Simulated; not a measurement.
Data:

End structure of the (100) surface of tetragonal BaTiO3 in its 1x1 cell (cut with top plane 2 O + Ti, bottom plane 2 O + Ti), relaxed from an ideal cut (the real face may reconstruct), outermost plane spacing 1.99 Å in the ideal cut (one of several cuts of this face), with 1 Ti, 2 O a cell over the bulk's ratio:

```yaml
crystal:
  lattice:
    - [3.98572, 0.00000, 0.00000]
    - [0.00000, 4.20232, 0.00000]
    - [0.00000, 0.00000, 28.00000]
  atoms:
    - { symbol: O, position: [0.00000, 0.47012, 0.28546] }
    - { symbol: O, position: [0.50000, 0.94457, 0.28743] }
    - { symbol: Ti, position: [0.50000, 0.52648, 0.29071] }
    - { symbol: Ba, position: [0.00000, 0.00887, 0.35361] }
    - { symbol: O, position: [0.50000, 0.48080, 0.35742] }
    - { symbol: O, position: [0.00000, 0.48043, 0.42890] }
    - { symbol: O, position: [0.50000, 0.95932, 0.42894] }
    - { symbol: Ti, position: [0.50000, 0.53200, 0.42956] }
    - { symbol: Ba, position: [0.00000, 0.01397, 0.50000] }
    - { symbol: O, position: [0.50000, 0.48250, 0.50000] }
    - { symbol: O, position: [0.00000, 0.48043, 0.57110] }
    - { symbol: O, position: [0.50000, 0.95932, 0.57107] }
    - { symbol: Ti, position: [0.50000, 0.53200, 0.57044] }
    - { symbol: Ba, position: [0.00000, 0.00887, 0.64639] }
    - { symbol: O, position: [0.50000, 0.48080, 0.64258] }
    - { symbol: O, position: [0.00000, 0.47012, 0.71454] }
    - { symbol: O, position: [0.50000, 0.94457, 0.71257] }
    - { symbol: Ti, position: [0.50000, 0.52648, 0.70929] }
```

Set-up: 18 atoms, Ba3O11Ti4, 12.0 Å thick at the start; mesh 7x6x1; 0.025 eV smearing; dipole correction on; all atoms relaxed; symmetry of the start imposed; no spin, no spin-orbit, no U.

Question: Predict the ionisation potential (bulk valence edge below the top vacuum level) from the program with PBE.

Answer: 6.28 eV
